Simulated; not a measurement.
**Band gap of HfCdO3 (model structure, from the tetragonal perovskite type, P4mm, No. 99) at several levels of theory**

No measured value is used here.

```
level (code)              value (eV)
-------------------  ---------------
LDA         0.32 (indirect)
PBEsol+SOC  0.38 (indirect)
r²SCAN+SOC  0.89 (indirect)
HSE06       1.79 (indirect)
```

Computed values are for a static lattice. Levels without +SOC have no spin–orbit coupling; where heavier elements are present it shifts gaps, mostly down, and can invert bands.  LDA, PBEsol+SOC, r²SCAN+SOC: the gap is read on the k mesh or supercell of the run alone and can be too large. HSE06: the gap is read on a coarser k mesh (6×6×6, against 14×14×14 for the other levels). Values are at the PBEsol cell. Cutoffs and k meshes differ between the levels. The program's density-functional and Hartree–Fock values are scalar-relativistic unless marked +SOC, with PAW data made under PBE.

A model structure was made by putting elements into a prototype or built by hand; it is no filed structure, need not be a known phase, and can be a saddle point held by its symmetry.

The program is a first-principles code.
